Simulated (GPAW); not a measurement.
## Variants of one calculation on Te3MoWSe (P3m1, 12 atoms in the cell)

```yaml
crystal:
  lattice:
    - [3.50001, 0.00000, 0.00000]
    - [-1.75001, 3.03110, 0.00000]
    - [0.00000, 0.00000, 39.60453]
  atoms:
    - { symbol: Te, position: [0.00000, 0.00000, 0.70404] }
    - { symbol: Te, position: [0.33333, 0.66667, 0.04771] }
    - { symbol: Te, position: [0.33333, 0.66667, 0.42316] }
    - { symbol: Te, position: [0.33333, 0.66667, 0.14015] }
    - { symbol: Te, position: [0.33333, 0.66667, 0.51616] }
    - { symbol: Te, position: [0.00000, 0.00000, 0.61104] }
    - { symbol: Mo, position: [0.00000, 0.00000, 0.09392] }
    - { symbol: Mo, position: [0.33333, 0.66667, 0.28180] }
    - { symbol: W, position: [0.00000, 0.00000, 0.46964] }
    - { symbol: W, position: [0.33333, 0.66667, 0.65755] }
    - { symbol: Se, position: [0.00000, 0.00000, 0.32264] }
    - { symbol: Se, position: [0.00000, 0.00000, 0.24094] }
```

Base run A: GPAW 25.7.0 with PBEsol, GPAW PAW datasets PBEsol (made by gpaw-setup), self-consistent single point.

Its settings: mode = pw; ecut = 550 eV; xc = PBEsol; kpts = 5 5 1; mesh shift (steps) = 0 0 0; occupations.name = methfessel-paxton; occupations.width = 0.1 eV; occupations.order = 1; nbands = -20; convergence.density = 1e-05 e/electron; symmetry.symmorphic = false; symmetry.tolerance = 0.0005; maxiter = 120.

The starting cell comes from a database of computed structures (which also holds hypothetical and non-ambient phases and stackings), without a prior relaxation at this level. Spin-orbit coupling is off. Spin polarisation is off. The cell holds a slab of four layers (one MoTe2, one MoSe2, two WTe2) with a wide vacuum gap along c, so the pressure is an average over slab and vacuum and does not tell how far a bulk crystal is from its equilibrium volume.

ΔF is the free energy per atom less that of run A. A dash stands where there is no value to compare (another energy zero or no entropy term, no result, no spin, no clean gap, or a mesh too coarse for one). Total energies depend on the potentials, the functional and any Hubbard or dispersion term, so they are compared only between runs that share all of them.

Run A gave: pressure (GPa) -3.20; largest force (eV/Å) 0.551; ending converged.

Runs:
- B: nbands: -20 → -16; convergence.bands: default → -14
- C: ecut: 550 eV → 825 eV; nbands: -20 → -8; convergence.bands: default → -6
- D: xc: PBEsol → LDA; nbands: -20 → -36; convergence.bands: default → -2; spin_orbit: default → non-self-consistent (soc_eigenstates); spin_orbit_occupations: default → fermi-dirac; potentials: GPAW PAW datasets PBEsol → GPAW PAW datasets LDA (gpaw-data 1.0.1) [LDA (Perdew-Wang 92), then spin-orbit coupling non-self-consistently]
- E: occupations.width: 0.1 eV → 0.3 eV; nbands: -20 → -8; convergence.bands: default → -6
- F: nbands: -20 → -8; setups: default → {W: :d,7.0}; convergence.bands: default → -6 [PBEsol+U]
- G: nbands: -20 → -8; maxiter: 120 → default; convergence.bands: default → -6
- H: nbands: -20 → -8; convergence.bands: default → -6; mixer.beta: default → 0.1
- I: nbands: -20 → -8; convergence.density: 1e-05 e/electron → 1e-07 e/electron; convergence.energy: default → 5e-07 eV/electron; convergence.eigenstates: default → 4e-14; convergence.bands: default → -6
- J: nbands: -20 → -8

Problem. What does run E change against A?

Solution. The free energy rises by 1.7 meV/atom, the pressure moves little (-3.20 to -3.19 GPa) and the largest force goes from 0.551 to 0.569 eV/Å.

Problem. What does run C change against A?

Solution. The free energy goes down by 1.2 meV/atom, the pressure moves little (-3.20 to -3.17 GPa) and the largest force stays at 0.551 eV/Å.

```tsv
run	ΔF (meV/atom)	pressure (GPa)	largest force (eV/Å)	ending
A	0.00	-3.20	0.551	converged
B	-0.12	-3.20	0.552	converged
C	-1.24	-3.17	0.551	converged
D	–	–	–	converged
E	1.73	-3.19	0.569	converged
F	–	–	–	not converged
G	–	–	–	not converged
H	-0.12	-3.20	0.552	converged
I	–	–	–	not converged
J	–	–	–	not converged
```
